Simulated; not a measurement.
ZrZn2 in the cubic Laves (MgCu2 type) structure (space group Fd-3m, No. 227)

```
CELL_PARAMETERS angstrom
      0.00000     3.63972     3.63972
      3.63972     0.00000     3.63972
      3.63972     3.63972     0.00000
ATOMIC_POSITIONS crystal
  Zr 0.25000 0.25000 0.25000
  Zr 0.00000 0.00000 0.00000
  Zn 0.62500 0.12500 0.62500
  Zn 0.62500 0.62500 0.62500
  Zn 0.12500 0.62500 0.62500
  Zn 0.62500 0.62500 0.12500
```

Computed with an electronic-structure code, PBEsol, PAW, cutoff 420 eV, spin-orbit coupling left out. k-mesh 11×11×11 (Γ-centred); smearing 0.05 eV (Fermi–Dirac).

```json
{
  "volume_per_atom": "16.07 Å³",
  "density": "7.65 g/cm³",
  "band_gap": "zero",
  "total_energy": "-3563.799 eV/atom (σ→0; compares only within this code and set-up)"
}
```

Stability against distortions was not tested. The runs are not spin-polarised, so they leave out the weak itinerant ferromagnetism that ZrZn2 shows at low temperature.
